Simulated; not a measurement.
## Worked sum: formation energy of Mg4C23 (Pm-3n) from the elements

Subject: the formation energy of Mg4C23 (Pm-3n) from the elements. Reaction: 4 Mg (hcp) + 23 C (graphite) → Mg4C23 (Pm-3n). The sign is products less reactants. The value is per atom of the solid.

Mg4C23 (Pm-3n), 54 atoms in the cell; this is a structure built by hand that this text hasn't matched to a measured one. Conventional cell: a = 7.1512 Å, b = 7.1512 Å, c = 7.1512 Å, α = 90.00°, β = 90.00°, γ = 90.00°.

Setting: static, neutral cells (PAW) whose structures rest at the PBE+D3(BJ) level. The program runs with its default PAW set. Other levels take these structures. The lattices are those relaxed with PBE+D3(BJ), so at other levels the solids can be strained, which adds to the spread. Larger cells are relaxed from a start prepared with the learned potential CHGNet, on a coarser mesh till forces fall under 0.03 eV/Å, which some starts already meet. A dispersion term (D3(BJ), or D4 for r2SCAN) was computed beside these levels and is taken off wherever the name lacks it.

Total energies of the cells in eV, at zero smearing width. They compare only within one column; the weights balance every element.

| cell | atoms | weight | r2SCAN | PBEsol |
|---|---|---|---|---|
| Mg4C23 (Pm-3n) | 54 | +1 | -26936.79143 | -26599.69665 |
| Mg (hcp) | 2 | −4 | -3852.80478 | -3824.09632 |
| C (graphite) | 4 | −23/2 | -1006.66207 | -986.75221 |

r2SCAN: (-26936.79143) − 4 × (-3852.80478) − 23/2 × (-1006.66207) = 51.041 eV; dividing by 54 atoms gives 0.95 eV/atom.

PBEsol: (-26599.69665) − 4 × (-3824.09632) − 23/2 × (-986.75221) = 44.339 eV; dividing by 54 atoms gives 0.82 eV/atom.

What follows from the r2SCAN value: A formula unit of Mg4C23 has 27 atoms, so it forms with 0.9452 × 27 = 25.520 eV, or 2462.3 kJ/mol at 96.485 kJ/mol per eV.
